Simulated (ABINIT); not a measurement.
Worked example: self-consistent single point of Rb2S (Fm-3m, 3 atoms in the cell) in ABINIT.

Method of the run: PBEsol, spin-orbit coupling, norm-conserving pseudopotentials (PseudoDojo nc-fr-04 PBEsol standard) (plane waves; ABINIT 10.0.3).

```yaml
crystal:
  lattice:
    - [0.00000, 3.82216, 3.82216]
    - [3.82216, 0.00000, 3.82216]
    - [3.82216, 3.82216, 0.00000]
  atoms:
    - { symbol: Rb, position: [0.75000, 0.75000, 0.75000] }
    - { symbol: Rb, position: [0.25000, 0.25000, 0.25000] }
    - { symbol: S, position: [0.00000, 0.00000, 0.00000] }
```

Reference input (self-consistent single point, DFT, PBEsol, plane waves, norm-conserving pseudopotentials (PseudoDojo nc-sr-04 PBEsol standard)): pseudos = [Rb.upf, S.upf]; ecut = 707 eV; ixc = -116133; occopt = 3; tsmear = 0.05 eV; ngkpt = 5 5 5; nshiftk = 1; shiftk = 0 0 0; potentials = PseudoDojo nc-sr-04 PBEsol standard; nband = 17; kptopt = 1; nstep = 80. This run's input differs from it in these lines:

```diff
@@ -1,2 +1,2 @@
-# Rb2S, PseudoDojo nc-sr-04 PBEsol standard
+# Rb2S, PseudoDojo nc-fr-04 PBEsol standard
 pp_dirpath "./"
@@ -18,5 +18,7 @@
 ixc -116133
+nspinor 2
+nspden 1
 occopt 3
 tsmear 0.05 eV
-nband 17
+nband 38
 kptopt 1
```

Its files differ too (potentials: PseudoDojo nc-sr-04 PBEsol standard → PseudoDojo nc-fr-04 PBEsol standard).

Log, with long lists cut:

```
--- !BeginCycle
solver: {iscf: 7, nstep: 80, nline: 4, wfoptalg: 0, }
tolerances: {tolvrs: 1.00E-11, }
...

     iter   Etot(hartree)      deltaE(h)  residm     vres2
 ETOT  1  -65.117292057327    -6.512E+01 3.211E-02 6.577E+02
 ETOT  2  -65.210700968332    -9.341E-02 2.778E-03 5.254E+01
 ETOT  3  -65.220642148131    -9.941E-03 2.642E-03 4.459E+00
 ETOT  4  -65.221146435775    -5.043E-04 1.464E-03 1.489E-01
 ETOT  5  -65.221153831284    -7.396E-06 8.809E-04 4.250E-02
   [... 3 lines left out ...]
 ETOT  9  -65.221154977526    -8.568E-11 7.055E-04 7.204E-09
 ETOT 10  -65.221154977529    -2.899E-12 6.082E-04 3.460E-10
 ETOT 11  -65.221154977527     1.705E-12 3.686E-04 1.532E-11
 ETOT 12  -65.221154977526     1.208E-12 2.745E-04 2.530E-12
 At SCF step   12       vres2   =  2.53E-12 < tolvrs=  1.00E-11 =>converged.

 Cartesian components of stress tensor (hartree/bohr^3)
  sigma(1 1)= -7.10647845E-06  sigma(3 2)=  0.00000000E+00
  sigma(2 2)= -7.10647845E-06  sigma(3 1)=  0.00000000E+00
  sigma(3 3)= -7.10647845E-06  sigma(2 1)=  0.00000000E+00

 ----iterations are completed or convergence reached----

 reduced coordinates (array xred) for    3 atoms
       0.750000000000      0.750000000000      0.750000000000
       0.250000000000      0.250000000000      0.250000000000
       0.000000000000      0.000000000000      0.000000000000
 cartesian forces (eV/Angstrom) at end:
    1      0.00000000000000    -0.00000000000000     0.00000000000000
    2     -0.00000000000000     0.00000000000000    -0.00000000000000
   [... lines left out ...]
 Fermi (or HOMO) energy (hartree) =   0.06511   Average Vxc (hartree)=  -0.28447
   [... lines left out ...]
total_energy        : -6.52211549775258E+01
total_energy_eV     : -1.77475788388601E+03
band_energy         : -8.50943846733075E+00
...

-Cartesian components of stress tensor (GPa)         [Pressure=  2.0908E-01 GPa]
- sigma(1 1)= -2.09079779E-01  sigma(3 2)=  0.00000000E+00
- sigma(2 2)= -2.09079779E-01  sigma(3 1)=  0.00000000E+00
- sigma(3 3)= -2.09079779E-01  sigma(2 1)=  0.00000000E+00

 Calculation completed.
```

The run converged in 12 iterations. Against the reference run the pressure moves little (0.20 to 0.21 GPa) and the gap on the mesh hardly changes (2.058 to 2.057 eV).

The starting cell comes from a database of computed structures (which also holds hypothetical and non-ambient phases and stackings), without a prior relaxation at this level. Its lattice was rescaled by a random factor within 2.5 % of one.

Cost on one core of a shared machine: roughly 5 min.
